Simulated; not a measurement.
zinc blende InP, (001) cell, strained to GaAs -1.0% (held in plane at the lattice of GaAs strained by -1 %): strain -4.51 and -4.51 % in plane, +4.63 % along the normal after relaxing.

```yaml
crystal:
  lattice:
    - [4.02353, 0.00000, 0.00000]
    - [0.00000, 4.02353, 0.00000]
    - [0.00000, 0.00000, 6.23498]
  atoms:
    - { symbol: In, position: [0.00000, 0.00000, 0.00000] }
    - { symbol: P, position: [0.50000, 0.00000, 0.25000] }
    - { symbol: In, position: [0.50000, 0.50000, 0.50000] }
    - { symbol: P, position: [0.00000, 0.50000, 0.75000] }
```

Levels used, each named beside its values: PBE (plane waves to 420 eV, PAW); r2SCAN (plane waves to 500 eV, PAW); PBE with spin-orbit coupling (plane waves to 420 eV, PAW); HSE06 (plane waves to 420 eV, PAW); HSE06 with spin-orbit coupling (plane waves to 420 eV, PAW). Geometries and values that name no level are of the first. Values not marked SOC have no spin–orbit coupling; PBE gaps are too small against experiment. Its k-point mesh 8×8×5, Fermi–Dirac width 0.01 eV. HSE06 ran on meshes of its own (5×5×3, 4×4×3); its edges and gaps are taken over the mesh and over extra points off it, mostly where PBE has its edges.

All levels ran on one geometry.

```json
[
 {"level": "PBE", "mesh": "8×8×5", "gap (eV)": "0.49", "valence edge over the mean potential (eV)": "3.80", "conduction edge (eV)": "4.29"},
 {"level": "r2SCAN", "mesh": "8×8×5", "gap (eV)": "0.93", "valence edge over the mean potential (eV)": "3.63", "conduction edge (eV)": "4.56"},
 {"level": "HSE06", "mesh": "5×5×3", "gap (eV)": "…", "valence edge over the mean potential (eV)": "…", "conduction edge (eV)": "…"},
 {"level": "PBE+SOC", "mesh": "8×8×5", "gap (eV)": "0.47", "valence edge over the mean potential (eV)": "3.82", "conduction edge (eV)": "4.29"},
 {"level": "HSE06+SOC", "mesh": "4×4×3", "gap (eV)": "…", "valence edge over the mean potential (eV)": "…", "conduction edge (eV)": "…"}
]
```

Task: Fill in the missing entries.

Result: 
- HSE06, gap (eV): 1.26
- HSE06, valence edge over the mean potential (eV): 3.39
- HSE06, conduction edge (eV): 4.65
- HSE06+SOC, gap (eV): 1.24
- HSE06+SOC, valence edge over the mean potential (eV): 3.43
- HSE06+SOC, conduction edge (eV): 4.67
